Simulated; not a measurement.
Computed with PBE (plane waves to 420 eV, PAW).

Plane-averaged electrostatic potential energy along the normal, in eV from the highest filled level, for the (111)B surface of zinc-blende AlAs (in the relaxation like top atoms buckled by 0.6 Å), As-terminated, ideal As-terminated 1x1 (bottom of the slab: 3 H on 4 bottom sites):

```
z (Å)  V (eV)
-----  ------
3.56     5.79
3.86     5.79
4.16     5.79
4.45     5.79
4.75     5.79
5.05     5.79
5.34     5.79
5.64     5.79
5.94     5.78
6.23     5.78
6.53     5.76
6.83     5.71
7.13     5.61
7.42     5.35
7.72     4.59
8.02     3.77
8.31     3.91
8.61     3.03
8.91     1.02
9.20    -0.77
9.50    -2.46
9.80    -4.71
10.09   -4.85
10.39   -2.95
10.69   -1.93
10.98   -1.41
11.28    0.61
11.58    2.51
11.88    2.43
12.17    0.78
12.47   -1.36
12.77   -2.74
13.06   -4.64
13.36   -5.19
13.66   -3.36
13.95   -1.55
14.25   -1.04
14.55    0.53
14.84    2.55
15.14    2.67
15.44    1.22
15.73   -1.01
16.03   -2.49
16.33   -4.34
16.63   -5.23
16.92   -3.67
17.22   -1.68
17.52   -1.05
17.81    0.32
18.11    2.51
18.41    2.93
18.70    1.75
19.00   -0.66
19.30   -2.93
19.59   -4.43
19.89   -4.37
20.19   -3.71
20.48   -2.29
20.78   -0.62
21.08    1.55
21.38    3.00
21.67    4.12
21.97    4.85
22.27    5.16
22.56    5.30
22.86    5.36
23.16    5.39
23.45    5.40
23.75    5.40
24.05    5.41
24.34    5.41
24.64    5.41
24.94    5.41
25.23    5.41
```

Slab: 35 atoms, 12.3 Å thick at the start with caps and adatoms (thin: gaps and levels are the slab's own); k 3x3x1, smearing 0.025 eV, dipole-corrected; 8 atoms held, the rest relaxed; start symmetry kept, larger cells not searched; spin-polarised, ending with about 3.0 μB a cell; orders that need a larger cell were not tried, no spin-orbit, no U. It is one candidate, not shown to be the stable structure of the face.

Question: The surface cell has an area of 56.84 Å². What dipole along the normal does the step between the two vacuum levels imply?

Answer: the top vacuum level lies 0.38 eV below the bottom one; p = −ε₀ A ΔV (ε₀ = 0.005526 e/(V·Å)) gives 0.12 e·Å a cell.
